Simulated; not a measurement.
**La: response to strain**

The reference is La (space group P6_3/mmc, No. 194; relaxed with 0.1 eV smearing).

```
La
1.0
    3.76947     0.00000     0.00000
   -1.88474     3.26446     0.00000
    0.00000     0.00000    12.11362
La
4
Direct
  0.00000   0.00000   0.00000
  0.00000   0.00000   0.50000
  0.33333   0.66667   0.25000
  0.66667   0.33333   0.75000
```

Cartesian axes are those of the cell as printed.

Strains are applied to the cell and any free atomic positions relax; under biaxial strain the out-of-plane vector relaxes too.

Levels (PAW): PBE (420 eV, spin-orbit coupling left out); r2SCAN (500 eV, scalar-relativistic without spin-orbit coupling).

The base cell above is that of PBE; each level relaxes its own structures.

Notes on the quantities. pressure: mean of the normal stresses, compression positive.

```tsv
case	pressure, PBE	pressure, r2SCAN
biaxial strain −2.46 %, plane normal [001], relaxed out of plane	1.1 GPa	1.0 GPa
biaxial strain +0.41 %, plane normal [001], relaxed out of plane	-0.2 GPa	-0.1 GPa
biaxial strain +0.46 %, plane normal [001], relaxed out of plane	-0.2 GPa	-0.2 GPa
biaxial strain +2.05 %, plane normal [001], relaxed out of plane	-0.8 GPa	-0.7 GPa
isotropic strain −0.59 %	0.5 GPa	0.4 GPa
isotropic strain +1.24 %	-0.9 GPa	-0.8 GPa
uniaxial strain ε_xx = +0.31 %	-0.1 GPa	-0.1 GPa
uniaxial strain ε_yy = +0.52 %	-0.1 GPa	-0.1 GPa
uniaxial strain ε_yy = +0.95 %	-0.2 GPa	-0.2 GPa
uniaxial strain ε_yy = +2.94 %	-0.7 GPa	-0.6 GPa
tensor shear ε_yz = +0.59 %	0.0 GPa	0.0 GPa
```

The two levels differ by at most about 0.1 GPa. Near ties aside, they put the cases in the same order.

No phonon test of stability was made.
